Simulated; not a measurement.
**The (110) surface of rock-salt ZrN in its 1x1 cell (cut with top plane N + Zr, bottom plane N + Zr), outermost plane spacing 1.62 Å in the ideal cut**

Computed with PBE (plane waves to 420 eV, PAW).

Set-up: 14 atoms, N7Zr7, 9.7 Å thick at the start (thin: gaps and levels are the slab's own); mesh 12x8x1; 0.1 eV smearing; dipole correction on; all atoms relaxed; held to the start's symmetry, so lower structures may exist; no spin, no spin-orbit, no U.

- surface energy (mean of both faces): 2.58 J/m²
- surface energy before relaxation: 2.82 J/m²
- work function of the top face: 2.94 eV
- energy released by relaxation: 0.45 eV
- cost: very roughly 6 core-minutes
